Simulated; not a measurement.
Here is the system:

```yaml
crystal:
  lattice:
    - [0.11178, 2.36829, 2.20534]
    - [2.36829, 0.11178, 2.20534]
    - [2.48007, 2.48007, 0.00000]
  atoms:
    - { symbol: B, position: [0.00362, 0.00362, 0.99638] }
    - { symbol: P, position: [0.24638, 0.24638, 0.25362] }
```

The numbers are results of r2SCAN with spin-orbit coupling, rigid bands (plane waves, PAW), not measurements. Condition of this run: uniaxial stress along [110] of -28 GPa (compression positive) (the target of the relaxation). How the cell was made: cell and atoms relaxed with PBEsol, then loaded as said.

### Question
Is this a good metal at this level?

### Answer
No. No gap is resolved, and few carriers conduct, as in a semimetal or a zero-gap semiconductor. N(E_F) = 0.0086 states/eV a cell at 300 K and the Drude plasma energy along the Cartesian x axis is 0.25 eV, far under that of a simple or noble metal.
